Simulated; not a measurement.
## How far PBE and r2SCAN part for AlAs, pressure 9 GPa

The parent structure is AlAs in the zinc blende structure (space group F-43m, No. 216; a = 5.728 Å).

(Cell as relaxed with PBE.)

Levels (PAW, earlier PAW set): PBE (420 eV, no SOC); r2SCAN (500 eV, no spin-orbit coupling).

Each level relaxes its own structure.

```csv
base,PBE,r2SCAN
volume per atom,23.49 Å³,22.86 Å³
lattice parameter a,5.728 Å,5.677 Å
band gap,1.50 eV,1.81 eV
```

Modification: a hydrostatic pressure of 9 GPa.

| quantity | PBE | r2SCAN |
|---|---|---|
| smallest direct gap | 2.63 eV | … |
| lattice parameter a | 5.528 Å | … |
| band gap | 1.32 eV | … |
| hole mass (degenerate bands, along [100]) | 0.14, 0.46, 0.46 mₑ (at Γ) | … |
| shift of the gap caused by the change | -0.19 eV | … |

Q: What does r2SCAN give?

A: 
- smallest direct gap, r2SCAN: 3.48 eV
- lattice parameter a, r2SCAN: 5.496 Å
- band gap, r2SCAN: 1.65 eV
- hole mass (degenerate bands, along [100]), r2SCAN: 0.17, 0.45, 0.45 mₑ (at Γ)
- shift of the gap caused by the change, r2SCAN: -0.16 eV

PBE's smallest direct gap lies 0.85 eV below r2SCAN's; PBE's lattice parameter a lies 0.032 Å above r2SCAN's (0.6 %); PBE's band gap lies 0.337 eV below r2SCAN's; PBE's shift of the gap caused by the change lies 0.03 eV below r2SCAN's. Neither level is exact; r2SCAN is the comparison here, not a measurement.

Load acts through the strain it causes; cell and atoms are relaxed under it. Effective masses come from finite differences of ±0.01 Å⁻¹. Stability against distortions was not tested. Tetrahedral semiconductors of this kind turn to denser phases somewhere between about 1 and 50 GPa; those were not computed, so compressed cells here can lie past the real transition.
